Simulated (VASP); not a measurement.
Ir: energy against strain

Ir (fcc, Fm-3m, 14.515 Å³/atom and stress up to 0.14 GPa in the relaxed cell, cube axes along x, y and z) under a strain ε along a cube axis (axis z), the other axes held. PBE in VASP (plane waves, PAW), 480 eV, 20×20×20 Γ-centred mesh, Methfessel-Paxton smearing 0.10 eV.

Here s stands for strain and y for E less E0.

| strain (%) | E less E0 (meV/atom) |
|---|---|
| -3.00 | ? |
| -1.50 | 6.26 |
| -1.00 | 2.75 |
| -0.50 | 0.68 |
| 0.00 | 0.00 |
| 0.50 | 0.67 |
| 1.00 | 2.65 |
| 1.50 | 5.88 |

Fit y of the 7 rows that show it with a parabola. Least squares gives y = 0.001 - 0.0964·s + 2.6976·s². Residuals (row less fit): 0.045, -0.045, -0.044, -0.001, 0.043, 0.048, -0.046; standard error 0.055 (degrees of freedom: 4). Twice the quadratic coefficient over the volume, 2 × 2.6976 meV × 10⁴ × 0.1602 / 14.515 Å³, is the elastic constant C11 = about 600 GPa.

### Question
What does the fit predict for y at s = -3.00, and how far is the calculated value from it?

### Answer
y = 0.001 - 0.0964 × (-3.0) + 2.6976 × (-3.0)² = 24.569 meV/atom. The calculation gives 25.81 meV/atom, 1.241 meV/atom above the prediction (4.8 % of the range of y in the table). The row lies outside the fitted rows, so this is an extrapolation. From the scatter of the fitted rows alone, a prediction at this place has a standard error of 0.211 meV/atom, so the miss is 5.9 times that.

A polynomial of degree 3 through the 12 other runs of the series gives 25.84 there, so most of the miss is curvature that the fit leaves out. In a metal these values are sensitive to mesh and smearing; energies are taken to zero smearing, stresses follow the free energy. The runs aren't spin-polarised. Spin-orbit coupling is left out, which can shift these values for the heavy elements here. Rows are the converged runs of the series near zero and its far end; series whose fitted rows scatter by over a few per cent of the range, as at a crossing or softening among them, aren't shown in this form, nor equations of state whose B0' disagrees with the runs' pressures. Most that stay on the fit to the last digits aren't either.
